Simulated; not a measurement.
# A computed series for Pd: response to strain

The reference is Pd in the fcc (Cu type) structure (space group Fm-3m, No. 225; a = 3.945 Å; relaxed with 0.1 eV smearing). Axes: x, y, z lie along the cube axes.

Strains are applied to the cell and any free atomic positions relax; under biaxial strain the out-of-plane vector relaxes too.

Calculations: PBE, PAW, 420 eV (no spin-orbit coupling).

Notes on the quantities. in-plane stress: mean in-plane stress (compression positive).

```json
[
 {"case": "base", "shortest interatomic distance": "2.790 Å", "ratio −ε⊥/ε∥": "–", "in-plane stress": "–"},
 {"case": "biaxial strain −2.50 %, plane normal [001], relaxed out of plane", "shortest interatomic distance": "2.720 Å", "ratio −ε⊥/ε∥": "1.46", "in-plane stress": "+4.2 GPa"},
 {"case": "biaxial strain −2.00 %, plane normal [001], relaxed out of plane", "shortest interatomic distance": "2.734 Å", "ratio −ε⊥/ε∥": "1.46", "in-plane stress": "+3.2 GPa"},
 {"case": "biaxial strain −1.50 %, plane normal [001], relaxed out of plane", "shortest interatomic distance": "2.748 Å", "ratio −ε⊥/ε∥": "1.46", "in-plane stress": "+2.3 GPa"},
 {"case": "biaxial strain −1.00 %, plane normal [001], relaxed out of plane", "shortest interatomic distance": "2.762 Å", "ratio −ε⊥/ε∥": "1.46", "in-plane stress": "+1.5 GPa"},
 {"case": "biaxial strain −0.50 %, plane normal [001], relaxed out of plane", "shortest interatomic distance": "2.776 Å", "ratio −ε⊥/ε∥": "–", "in-plane stress": "+0.7 GPa"},
 {"case": "biaxial strain +1.00 %, plane normal [001], relaxed out of plane", "shortest interatomic distance": "2.783 Å", "ratio −ε⊥/ε∥": "1.48", "in-plane stress": "-1.2 GPa"},
 {"case": "biaxial strain +1.50 %, plane normal [001], relaxed out of plane", "shortest interatomic distance": "2.780 Å", "ratio −ε⊥/ε∥": "1.48", "in-plane stress": "-1.7 GPa"},
 {"case": "biaxial strain +2.00 %, plane normal [001], relaxed out of plane", "shortest interatomic distance": "2.777 Å", "ratio −ε⊥/ε∥": "1.49", "in-plane stress": "-2.1 GPa"},
 {"case": "biaxial strain +2.50 %, plane normal [001], relaxed out of plane", "shortest interatomic distance": "2.774 Å", "ratio −ε⊥/ε∥": "1.49", "in-plane stress": "-2.5 GPa"}
]
```

Whether these cells are dynamically stable was not tested. The final runs are not spin-polarised.
